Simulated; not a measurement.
Slab thickness and the (101) surface of TiAl: the same face, mesh and vacuum, all atoms relaxed in the 1x1 cell under the symmetry of the ideal cut; the real face may buckle or reconstruct.

Host crystal: TiAl (tetragonal, P4/mmm), a metal or without a clear band gap (PBE). The Miller indices refer to the two-atom primitive cell, in which (101) is the close-packed face with equal numbers of Ti and Al atoms.

Computed with PBE (plane waves to 420 eV, PAW).

| atoms | thickness (Å) | γ (J/m²) | work function, top face (eV) | rough cost |
|---|---|---|---|---|
| 4 | 2.4 | ? | ? | roughly 80 core-seconds |
| 6 | 4.8 | ? | ? | very roughly 2.1 core-minutes |
| 8 | 7.1 | 1.71 | 4.30 | around 2.7 core-minutes (rough) |
| 10 | 9.4 | 1.71 | 4.30 | about 4 core-minutes (a rough figure) |
| 12 | 11.7 | 1.71 | 4.30 | about 4 core-minutes (a rough figure) |
| 14 | 14.1 | 1.71 | 4.30 | very roughly 3 core-minutes |
| 16 | 16.4 | 1.71 | 4.30 | around 7 core-minutes (rough) |
| 20 | 21.0 | 1.71 | 4.30 | roughly 10 core-minutes |
| 24 | 25.7 | 1.71 | 4.30 | roughly 16 core-minutes |

Question: Complete the blanks.

Answer: 
- 4, γ (J/m²): 1.75
- 4, work function, top face (eV): 4.33
- 6, γ (J/m²): 1.70
- 6, work function, top face (eV): 4.31

Question: Read off the completed table: from which thickness on does the surface energy stay within 0.03 J/m² of the thickest slab's?

Answer: from 6 atoms on.
